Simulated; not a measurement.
A structure of (ScN)6/(TiN)6 rock salt (001) superlattice on ScN +1.0% off equilibrium:

```yaml
crystal:
  lattice:
    - [3.22199, 0.00000, 0.00000]
    - [0.00000, 3.22199, 0.00000]
    - [0.00000, 0.00000, 25.50419]
  atoms:
    - { symbol: Sc, position: [0.00000, 0.00000, 0.00000] }
    - { symbol: N, position: [0.50000, 0.50000, 0.00000] }
    - { symbol: Sc, position: [0.50000, 0.50000, 0.08782] }
    - { symbol: N, position: [0.00000, 0.00000, 0.08782] }
    - { symbol: Sc, position: [0.00000, 0.00000, 0.17565] }
    - { symbol: N, position: [0.50000, 0.50000, 0.17565] }
    - { symbol: Sc, position: [0.50000, 0.50000, 0.26347] }
    - { symbol: N, position: [0.00000, 0.00000, 0.26347] }
    - { symbol: Sc, position: [0.00000, 0.00000, 0.35130] }
    - { symbol: N, position: [0.50000, 0.50000, 0.35130] }
    - { symbol: Sc, position: [0.50000, 0.50000, 0.43912] }
    - { symbol: N, position: [0.00000, 0.00000, 0.43912] }
    - { symbol: Ti, position: [0.00000, 0.00000, 0.52245] }
    - { symbol: N, position: [0.50000, 0.50000, 0.52245] }
    - { symbol: Ti, position: [0.50000, 0.50000, 0.60130] }
    - { symbol: N, position: [0.00000, 0.00000, 0.60130] }
    - { symbol: Ti, position: [0.00000, 0.00000, 0.68014] }
    - { symbol: N, position: [0.50000, 0.50000, 0.68014] }
    - { symbol: Ti, position: [0.50000, 0.50000, 0.75898] }
    - { symbol: N, position: [0.00000, 0.00000, 0.75898] }
    - { symbol: Ti, position: [0.00000, 0.00000, 0.83782] }
    - { symbol: N, position: [0.50000, 0.50000, 0.83782] }
    - { symbol: Ti, position: [0.50000, 0.50000, 0.91667] }
    - { symbol: N, position: [0.00000, 0.00000, 0.91667] }
```

Computed with PBE (plane waves to 420 eV, PAW). No spin–orbit coupling; the runs are not spin-polarised. Its k-point mesh 12×12×2, Fermi–Dirac width 0.05 eV.

Q: What forces act on the atoms (eV/Å, in the order given), and what is the pressure?

A: 
```json
[
 {"atom": "Sc1", "Fx": "0.000", "Fy": "0.000", "Fz": "0.647"},
 {"atom": "N2", "Fx": "0.000", "Fy": "0.000", "Fz": "-0.401"},
 {"atom": "Sc3", "Fx": "0.000", "Fy": "0.000", "Fz": "0.211"},
 {"atom": "N4", "Fx": "0.000", "Fy": "0.000", "Fz": "-0.087"},
 {"atom": "Sc5", "Fx": "0.000", "Fy": "0.000", "Fz": "0.045"},
 {"atom": "N6", "Fx": "0.000", "Fy": "0.000", "Fz": "-0.064"},
 {"atom": "Sc7", "Fx": "0.000", "Fy": "0.000", "Fz": "-0.045"},
 {"atom": "N8", "Fx": "0.000", "Fy": "0.000", "Fz": "0.064"},
 {"atom": "Sc9", "Fx": "0.000", "Fy": "0.000", "Fz": "-0.211"},
 {"atom": "N10", "Fx": "0.000", "Fy": "0.000", "Fz": "0.087"},
 {"atom": "Sc11", "Fx": "0.000", "Fy": "0.000", "Fz": "-0.647"},
 {"atom": "N12", "Fx": "0.000", "Fy": "0.000", "Fz": "0.401"},
 {"atom": "Ti13", "Fx": "0.000", "Fy": "0.000", "Fz": "-0.523"},
 {"atom": "N14", "Fx": "0.000", "Fy": "0.000", "Fz": "-0.117"},
 {"atom": "Ti15", "Fx": "0.000", "Fy": "0.000", "Fz": "-0.062"},
 {"atom": "N16", "Fx": "0.000", "Fy": "0.000", "Fz": "-0.262"},
 {"atom": "Ti17", "Fx": "0.000", "Fy": "0.000", "Fz": "-0.034"},
 {"atom": "N18", "Fx": "0.000", "Fy": "0.000", "Fz": "0.104"},
 {"atom": "Ti19", "Fx": "0.000", "Fy": "0.000", "Fz": "0.034"},
 {"atom": "N20", "Fx": "0.000", "Fy": "0.000", "Fz": "-0.104"},
 {"atom": "Ti21", "Fx": "0.000", "Fy": "0.000", "Fz": "0.062"},
 {"atom": "N22", "Fx": "0.000", "Fy": "0.000", "Fz": "0.262"},
 {"atom": "Ti23", "Fx": "0.000", "Fy": "0.000", "Fz": "0.523"},
 {"atom": "N24", "Fx": "0.000", "Fy": "0.000", "Fz": "0.117"}
]
```

Pressure: -7.41 GPa.
